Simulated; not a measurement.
Start from CsPbBr₃ in the cubic perovskite structure (space group Pm-3m, No. 221).

```xyz
5
Lattice="5.8721 0.0000 0.0000 0.0000 5.8721 0.0000 0.0000 0.0000 5.8721" Properties=species:S:1:pos:R:3 pbc="T T T"
Cs     0.0000     0.0000     0.0000
Pb     2.9360     2.9360     2.9360
Br     2.9360     0.0000     2.9360
Br     0.0000     2.9360     2.9360
Br     2.9360     2.9360     0.0000
```

Cartesian axes are those of the cell as printed.

Level of theory: PBEsol, PAW, 420 eV (spin-orbit coupling left out).

Before the change:

The band gap is 1.43 eV.

It is then changed as follows: tensile biaxial strain of 0.50 % in the plane normal to [111], as in epitaxy on a mismatched substrate; the out-of-plane cell vector and the atoms relax.

Question: What happens to the electron mass and band gap?

Answer: The electron mass amounts to 0.14 mₑ out of plane, 0.25 mₑ in plane (at R); the band gap shrinks by 0.01 eV, from 1.43 eV to 1.42 eV.

Without spin-orbit coupling, the conduction band edge of the cubic cell is a threefold degenerate Pb 6p level, which the strain splits; the masses are those of the lowest band after this splitting. In reality spin-orbit coupling splits this level far more than such a small strain does and strongly lowers the gap, so the strong anisotropy of the electron mass belongs to the calculation without it, and the small gap change may differ too. Masses are band curvatures over ±0.01 Å⁻¹ around the edge. Whether these cells are dynamically stable was not tested. Many cubic perovskites are stable only at high temperature; tilts and polar distortions were not tested. This is not the structure that CsPbBr3 has at room temperature and ambient pressure.
